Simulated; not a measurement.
Take ZrO₂ (space group P4_2/nmc, No. 137; a = 3.601 Å, c = 5.230 Å) as the base.

Method: plane-wave PAW DFT at the r2SCAN level (unnamed code 500 eV), no spin-orbit coupling, earlier PAW set.

Before the change:

| Quantity | Value |
|---|---|
| Band gap | 4.60 eV |
| Density | 6.03 g/cm³ |
| Electron mass | 2.2 mₑ along c, 0.63 mₑ across (at Γ) |

Perturbation: full substitution O → Cl; the structure is relaxed again and becomes cubic (Fm-3m, one Zr per primitive cell). ZrO₂ was run without spin polarisation, ZrCl₂ as a ferromagnet.

### Question
Predict the new band gap, density and electron mass.

### Answer
The band gap decreases by 3.558 eV (4.60 eV → 1.05 eV); the density shrinks by 1.997 g/cm³ to 4.04 g/cm³; the electron mass changes from 2.2 mₑ along c, 0.63 mₑ across (at Γ) to 1.1 mₑ along k, 0.61 mₑ across (at X).

ZrCl2 is ferromagnetic here, with 2 μB per Zr; its cell of one Zr can't hold antiferromagnetic orders, which may lie lower and have another gap. Masses are band curvatures over ±0.01 Å⁻¹ around the edge. Along k means along the line from Γ to the band edge. Stability against distortions was not tested. As relaxed here, ZrCl2 is a hypothetical phase, not in the database extracts checked. A gap here joins edges of opposite spin (a spin-flip gap). ZrCl2 (to Fm-3m) changed shape or symmetry markedly on relaxing and may have left the parent's structure type. This is not the structure that ZrO2 has at room temperature and ambient pressure.
